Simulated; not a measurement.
Input and output of a self-consistent single point for Ir (Fm-3m, 1 atom in the cell) (unnamed code).

Method: PBE, PAW files (plane waves; the unnamed code).

```yaml
crystal:
  lattice:
    - [0.00000, 1.95587, 1.95587]
    - [1.95587, 0.00000, 1.95587]
    - [1.95587, 1.95587, 0.00000]
  atoms:
    - { symbol: Ir, position: [0.00000, 0.00000, 0.00000] }
```

Reference input (self-consistent single point, DFT, PBE, plane waves, PAW files): basis.ecutwfc = 420 eV; kpoints.mp_grid.grid = 19 19 19; hamiltonian.xc = pbe; hamiltonian.pseudopotentials = {kind: paw} (the program's default PAW files); scf.occupations.method = cold; scf.occupations.width = 0.136 eV. This run's input differs from it in these lines:

```diff
@@ -19,4 +19,3 @@
   occupations:
-    method: cold
-    width: 0.136
+    method: tetrahedron
 output:
```

Log, with long lists cut:

```
SCF iter   1: F=—  HF=-11936.893113 eV  |F-HF|=—  |Δ(HF+E_count)|=         —  Δρ=4.78e-2  dr2=2.53e-1  ethr=3.10e-3  ⟨swp⟩=5.5  Hψ=14842  notcnv=0
all-band conjugate gradients solve this SCF's bands
preconditioner: auto → none
SCF iter   2: F=—  HF=-11936.831422 eV  |F-HF|=—  |Δ(HF+E_count)|=   6.17e-2  Δρ=2.49e-2  dr2=6.32e-2  ethr=1.49e-3  ⟨swp⟩=2.0  Hψ=5407  notcnv=0  defer=77
SCF iter   3: F=—  HF=-11936.815253 eV  |F-HF|=—  |Δ(HF+E_count)|=   1.62e-2  Δρ=2.16e-3  dr2=2.21e-4  ethr=3.72e-4  ⟨swp⟩=2.0  Hψ=4550  notcnv=0  defer=77
   [... lines left out ...]
SCF iter   5: F=—  HF=-11936.815541 eV  |F-HF|=—  |Δ(HF+E_count)|=   3.67e-6  Δρ=1.48e-5  dr2=7.34e-9  ethr=5.88e-10  ⟨swp⟩=4.0  Hψ=13083  notcnv=0
SCF iter   6: F=-11936.815541 eV  HF=-11936.815541 eV  |F-HF|=1.35e-10  |Δ(HF+E_count)|=   5.23e-8  Δρ=1.49e-6  dr2=2.66e-10  ethr=4.32e-11  ⟨swp⟩=1.2  Hψ=9321  notcnv=0
the band table was not solved further: it holds the bands as the self-consistency loop left them (on a frozen-density pass, as that pass's own solve left …
SCF 1 converged in 6 iterations: F = -11936.815541 eV  dr2 = 2.66e-10
Stability not checked (fill_not_monotonic)
Free energy (F): -11936.815541 eV
Internal energy: -11936.815528 eV  (E = F + TS)
E sigma→0 (E₀):  -11936.815541 eV
Entropy (-TS):   -0.000013 eV (-0.013 meV/atom)
Fermi energy:    24.015284 eV
--- Forces (eV/Å), atoms counted from 1 ---
  atom   1  Ir    -0.00000000    -0.00000000     0.00000000
--- Stress (GPa, compression-positive) ---
      -10.296087      -0.000000       0.000000
        0.000000     -10.296087       0.000000
        0.000000       0.000000     -10.296087
  P = ⅓ Tr σ = -10.2961 GPa (-102.961 kbar)
  The stress holds the Pulay correction. Without it, at fixed plane waves, as pw.x and ABINIT print it: P = -10.3696 GPa
```

The run converged in 6 iterations. Against the reference run the free energy goes down by 4.2 meV/atom and the pressure goes from -10.12 to -10.30 GPa. In a metal, the stress printed with tetrahedron occupations need not agree with the slope of the energy, so this small pressure change may be an artefact; a smearing scheme is the safer choice for stresses.

The starting cell comes from a database of computed structures (which also holds hypothetical and non-ambient phases and stackings), without a prior relaxation at this level. Its lattice was rescaled by a random factor within 2.5 % of one. Spin polarisation is off. With a pressure of about -10 GPa the cell is away from its equilibrium volume at this level. The unnamed code's pressure includes its estimate of the finite-basis (Pulay) stress.

Keys are those of the unnamed code.
